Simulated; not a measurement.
Band structure of the (001) slab of ZrB2 (cut from a parent of space group no. 191; 6 atoms in the cell).

```
ZrB2
1.0
    3.17000     0.00000     0.00000
   -1.58500     2.74530     0.00000
    0.00000     0.00000    17.29500
Zr B
2 4
Cartesian
  0.00000   0.00000   7.76501
  0.00000   0.00000  11.29500
  1.58500   0.91510   6.00000
  0.00000   1.83020   6.00000
  1.58500   0.91510   9.52999
  0.00000   1.83020   9.52999
```

Computed with PBE (plane waves, PAW).

Settings: basis.ecutwfc = 30.9 Ry; kpoints.mp_grid.grid = 10 10 1; hamiltonian.xc = pbe; hamiltonian.pseudopotentials = {kind: paw} (the program's default PAW files); scf.occupations.method = fermi_dirac; scf.occupations.width = 0.0073 Ry; kpoints.band_path.path = [[0.0, 0.0, 0.0], [0.5, 0.0, 0.0], [0.33333333, 0.33333333, 0.0], [0.0, 0.0, 0.0]]; kpoints.band_path.npoints = 8.

The starting cell has typed, rounded lattice constants, without a prior relaxation at this level. The slab is cut from that crystal, and its faces are unrelaxed. Spin polarisation is off, though cut faces can carry moments; the slab shows no gap. The two faces of this cut differ, and no dipole correction was used.

Levels in eV from the Fermi level, bands 15 to 22:
```tsv
point	15	16	17	18	19	20	21	22
Γ	-0.87	-0.18	-0.01	-0.01	1.29	1.41	1.41	1.84
M	-2.82	-2.05	-1.65	-0.02	0.82	2.20	3.07	3.53
K	-2.28	-2.28	0.05	0.05	0.40	0.40	2.92	3.81
```

Bands cross the Fermi level along this path, so the cell is metallic at this level.

Keys are those of the program.
